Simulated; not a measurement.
The parent structure is CdTe in the zinc blende structure (space group F-43m, No. 216; a = 6.618 Å). Axes: x, y, z lie along the cube axes.

The values are results of plane-wave PAW DFT at the PBE level (unnamed code 420 eV), no spin-orbit coupling, not measurements.

Strains are applied to the cell and any free atomic positions relax.

One change was made to it. Results:

The valence-band top at Γ (three highest levels, from the VBM) changes from 0.00, 0.00, 0.00 eV to 0.00, -0.06, -0.11 eV; the energy rises by 1.1 meV/atom; the valley order (the lowest conduction-band minima on the path, energy above the VBM, named in the base's zone) changes from Γ 0.59 eV; L along ⟨111⟩ 1.76 eV to Γ 0.53 eV; L along [1-1-1] 1.63 eV; L along [111] 1.78 eV; the largest internal atomic displacement comes out as 0.014 Å.

Q: What was done to the base?
(A) tensor shear ε_xy = +1.14 %
(B) tensor shear ε_xy = +1.71 %
(C) tensor shear ε_xy = +2.00 %

A: A, tensor shear ε_xy = +1.14 %. For comparison, the valley order in the other runs: tensor shear ε_xy = +2.00 % gives Γ 0.49 eV; L along [1-1-1] 1.54 eV; L along [111] 1.79 eV; tensor shear ε_xy = +1.71 % gives Γ 0.50 eV; L along [1-1-1] 1.57 eV; L along [111] 1.78 eV.

With Te present, leaving out spin-orbit coupling can change the band edges. The levels and masses belong to the bands next to the band gap. Whether these cells are dynamically stable was not tested.
